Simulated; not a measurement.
TiO2 (Pbcn, No. 60, 12 atoms in the cell; start mp-1439; high-pressure phase) was calculated with PBEsol (PAW).

Run with plane-wave cutoff 520 eV, 8×6×8 k mesh (along the axes of the cell as run), Fermi–Dirac smearing 0.01 eV, no spin polarisation, scalar-relativistic PAW data made under PBE.

Cell (relaxed at this level):

```
CELL_PARAMETERS angstrom
      4.53836     0.00000     0.00000
      0.00000     5.49526     0.00000
      0.00000     0.00000     4.87893
ATOMIC_POSITIONS crystal
  Ti 0.50000 0.67521 0.75000
  Ti 0.50000 0.32479 0.25000
  Ti 0.00000 0.82479 0.25000
  Ti 0.00000 0.17521 0.75000
  O  0.72840 0.61817 0.08120
  O  0.27160 0.38183 0.91880
  O  0.77160 0.88183 0.58120
  O  0.22840 0.11817 0.41880
  O  0.22840 0.88183 0.91880
  O  0.77160 0.11817 0.08120
  O  0.27160 0.61817 0.41880
  O  0.72840 0.38183 0.58120
```

### Question
What does this level give for the band gap?

### Answer

- band gap = 2.66 eV (on the SCF k mesh)

Note: the relaxation could not lower the start's symmetry, so the cell can be a saddle point above a distorted one.

The computed numbers hold no vibrational or temperature effects.

The result took roughly 10 core-minutes.

A start named mp-… is a Materials Project structure, which need not be a measured phase.

The program is an electronic-structure code.
